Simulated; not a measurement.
Start from Ga₂O₃ (space group C2/m, No. 12).

```xyz
10
Lattice="6.2280 -1.5416 0.0000 6.2280 1.5416 0.0000 -1.3917 0.0000 5.7101" Properties=species:S:1:pos:R:3 pbc="T T T"
Ga     0.0138     0.0000     4.5380
Ga    11.0505     0.0000     1.1722
Ga     7.7649     0.0000     1.7940
Ga     3.2994     0.0000     3.9161
O      1.8844     0.0000     0.6233
O      9.1799     0.0000     5.0869
O      1.3782     0.0000     3.2224
O      9.6861     0.0000     2.4877
O      5.8210     0.0000     1.4658
O      5.2433     0.0000     4.2444
```

Cartesian axes are those of the cell as printed.

Method: PBE, no spin-orbit coupling, earlier PAW set.

Base values:

| Property | Result |
|---|---|
| Band gap | 2.01 eV |

One thing is altered: a pure shear with ε_yz = ε_zy = 0.0080; the atoms relax in the strained cell.

Problem. What happens to the band gap and stress?

Solution. The band gap stays 2.01 eV; the stress (xx, yy, zz, yz, xz, xy; compression positive) amounts to (0.05, 0.06, 0.03, -0.70, 0.01, -0.25) GPa.

No phonon test of stability was made.
